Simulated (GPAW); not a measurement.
GPAW run on BaF2 (Fm-3m, 3 atoms in the cell): self-consistent single point.

Level of theory: PBE, GPAW PAW datasets PBE (gpaw-data 1.0.1) (plane waves; GPAW).

The change in words: lattice scaled by 0.98. Reference geometry:
```
CELL_PARAMETERS angstrom
      0.00000     3.03660     3.03660
      3.03660     0.00000     3.03660
      3.03660     3.03660     0.00000
ATOMIC_POSITIONS crystal
  Ba 0.00000 0.00000 0.00000
  F  0.25000 0.25000 0.25000
  F  0.75000 0.75000 0.75000
```

Reference input (self-consistent single point, DFT PBE, plane waves, GPAW PAW datasets PBE (gpaw-data 1.0.1)): mode = pw; ecut = 900 eV; xc = PBE; kpts = 8 8 8; mesh shift (steps) = 0 0 0; occupations.name = fermi-dirac; occupations.width = 0.05 eV; nbands = -8; convergence.forces = 0.001 eV/Å; convergence.bands = -6; symmetry.symmorphic = false; symmetry.tolerance = 0.0005. This run's input differs from it in these lines:

```diff
@@ -5,5 +5,5 @@
 atoms = Atoms(['Ba', 'F', 'F'],
-              cell=[[0.000000, 3.036600, 3.036600],
-                    [3.036600, 0.000000, 3.036600],
-                    [3.036600, 3.036600, 0.000000]],
+              cell=[[0.000000, 2.975868, 2.975868],
+                    [2.975868, 0.000000, 2.975868],
+                    [2.975868, 2.975868, 0.000000]],
               scaled_positions=[[0.000000, 0.000000, 0.000000],
```

Output (repeated stretches shortened):

```
     iter     time        total  log10-change:
                         energy   eigst   dens  force
iter:   1 --:--:--   -17.695845   +1.63
iter:   2 --:--:--   -17.459740   +0.43  -1.16
iter:   3 --:--:--   -16.801615   -0.13  -1.21
iter:   4 --:--:--   -16.802471   -1.38  -1.44
iter:   5 --:--:--   -16.836851   -1.84  -1.56
iter:   6 --:--:--   -16.838803   -3.03  -2.44
iter:   7 --:--:--   -16.833254c  -2.97  -2.38
iter:   8 --:--:--   -16.832190c  -2.71  -2.64
iter:   9 --:--:--   -16.832076c  -3.32  -2.74
iter:  10 --:--:--   -16.831914c  -5.07  -3.07
iter:  11 --:--:--   -16.831868c  -4.62  -3.24
iter:  12 --:--:--   -16.831868c  -6.09  -4.04c
iter:  13 --:--:--   -16.831869c  -7.45c -4.06c
iter:  14 --:--:--   -16.831869c  -7.10  -4.13c
iter:  15 --:--:--   -16.831872c  -5.70  -4.18c
iter:  16 --:--:--   -16.831869c  -6.21  -4.04c
iter:  17 --:--:--   -16.831869c  -7.36  -4.52c
iter:  18 --:--:--   -16.831869c  -6.80  -4.64c
iter:  19 --:--:--   -16.831869c  -7.04  -4.54c
iter:  20 --:--:--   -16.831869c  -8.39c -5.20c -16.56c
Converged after 20 iterations.

Dipole moment: (-0.000000, -0.000000, -0.000000) |e|*Ang

Energy contributions relative to reference atoms: (reference = -226706.004082)

Kinetic:        +32.606924
Potential:      -28.951797
External:        +0.000000
XC:             -20.487944
Entropy (-ST):   -0.000000
Local:           +0.000949
SIC:             +0.000000
--------------------------
Free energy:    -16.831869
Extrapolated:   -16.831869

Showing only first 2 kpts
 Kpt  Band  Eigenvalues  Occupancy
  0    10      2.75874    2.00000
  0    11      2.75874    2.00000
  0    12     10.24602    0.00000
  0    13     12.55225    0.00000

  1    10      2.79810    2.00000
  1    11      2.79810    2.00000
  1    12     10.75130    0.00000
  1    13     12.37148    0.00000

Fermi level: 5.21351

Gap: 7.307 eV
Transition (v -> c):
   [... lines left out ...]
Direct gap: 7.487 eV
Transition at: (s=0, k=0, n=11, [0.00, 0.00, 0.00])
Energy (eV): -16.831869

Forces in eV/Ang:
  0 Ba   -0.00000    0.00000   -0.00000
  1 F     0.00000   -0.00000    0.00000
  2 F     0.00000   -0.00000   -0.00000

Stress tensor:
    -0.069833    -0.000000    -0.000000
    -0.000000    -0.069833     0.000000
    -0.000000     0.000000    -0.069833
Stress (GPa, Voigt): [-11.1884 -11.1884 -11.1884   0.      -0.      -0.    ]
```

The run converged in 20 iterations. GPAW prints stress with tension positive. Against the reference run the free energy rises by 64.1 meV/atom and the gap on the mesh goes from 7.052 to 7.307 eV.

At such cutoffs GPAW's stress carries a finite-basis (Pulay) error, which enters relaxed cells too; its log prints stress with tension positive.

The starting cell comes from a database of computed structures (which also holds hypothetical and non-ambient phases and stackings), without a prior relaxation at this level. Its lattice was rescaled by a random factor within 2.5 % of one. For this run, on top of that: lattice scaled by 0.98.

Cost on one core of a shared machine: roughly 50 s.
